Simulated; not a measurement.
```yaml
crystal:
  lattice:
    - [3.86904, 0.00000, 0.00000]
    - [0.00000, 5.46735, 0.00000]
    - [0.00000, 0.00000, 19.50711]
  atoms:
    - { symbol: Si, position: [0.00000, 0.98118, 0.00000] }
    - { symbol: Si, position: [0.50000, 0.22471, 0.00000] }
    - { symbol: Ga, position: [0.50000, 0.48982, 0.09829] }
    - { symbol: P, position: [0.00000, 0.74778, 0.09807] }
    - { symbol: Ga, position: [0.00000, 0.00557, 0.19841] }
    - { symbol: P, position: [0.50000, 0.25649, 0.20080] }
    - { symbol: Ga, position: [0.50000, 0.50382, 0.30047] }
    - { symbol: P, position: [0.00000, 0.75525, 0.29883] }
    - { symbol: Ga, position: [0.00000, 0.00377, 0.39946] }
    - { symbol: P, position: [0.50000, 0.25505, 0.40018] }
    - { symbol: Ga, position: [0.50000, 0.50376, 0.50000] }
    - { symbol: P, position: [0.00000, 0.75525, 0.50000] }
    - { symbol: Ga, position: [0.00000, 0.00377, 0.60054] }
    - { symbol: P, position: [0.50000, 0.25505, 0.59982] }
    - { symbol: Ga, position: [0.50000, 0.50382, 0.69953] }
    - { symbol: P, position: [0.00000, 0.75525, 0.70117] }
    - { symbol: Ga, position: [0.00000, 0.00557, 0.80159] }
    - { symbol: P, position: [0.50000, 0.25649, 0.79920] }
    - { symbol: Ga, position: [0.50000, 0.48982, 0.90171] }
    - { symbol: P, position: [0.00000, 0.74778, 0.90193] }
```

All values below come from PBE (plane waves to 420 eV, PAW). Spin–orbit coupling is left out; PBE gaps are too small against experiment. Its k-point mesh 6×5×2, Fermi–Dirac width 0.01 eV.

### Question
This cell holds two materials in layers. Name them, and give its gap.

### Answer
A (110) superlattice of 1 layers of Si and 9 of GaP (Si in the diamond structure, GaP in zinc blende), in-plane lattice that of Si; the cell holds Si2Ga9P9.
| Property | Value |
|---|---|
| strain of bulk GaP held on this lattice, in plane and along the normal | -0.63 and -0.70 %, then +0.36 % |
| PBE gap of the superlattice over the mesh and listed points off it | 1.24 eV |
